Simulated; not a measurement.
Structures of equal composition on the (111)B surface of zinc-blende GaSb (Sb plane on top): 2x2 Mg adatom at H3; 2x2 Mg adatom at T4. The slabs share one bottom face, and each structure is named by its start. These are constructed structures in small cells; real faces may alloy, dewet or reconstruct in larger ones, and not all known structures of the face are among them. Slabs of about 15 Å with all that they carry, Fermi-Dirac smearing of 0.025 eV. Bottom of the slabs: H caps. Relaxed from the named starts with such symmetry as they have, on meshes of like density; energies extrapolated to zero smearing; no spin-orbit coupling, no U. Spin-polarised runs, if any, are marked in brackets, and their order is one that fits the cell; the others ran without spin. Where a second, spin-polarised start was run, the lower counts.

Host crystal: zinc-blende GaSb, a metal or without a clear band gap (PBE, scalar-relativistic without spin-orbit coupling).

The numbers are results of PBE (plane waves to 420 eV, PAW), not measurements.

Task: Order them by energy per 1x1 cell (lowest first) at the level PBE.

Result: 2x2 Mg adatom at T4 (0.000 eV [spin start, no net moment], no gap over 0.04 eV on the mesh), 2x2 Mg adatom at H3 (0.013 eV [spin start, no net moment], no gap over 0.04 eV on the mesh)
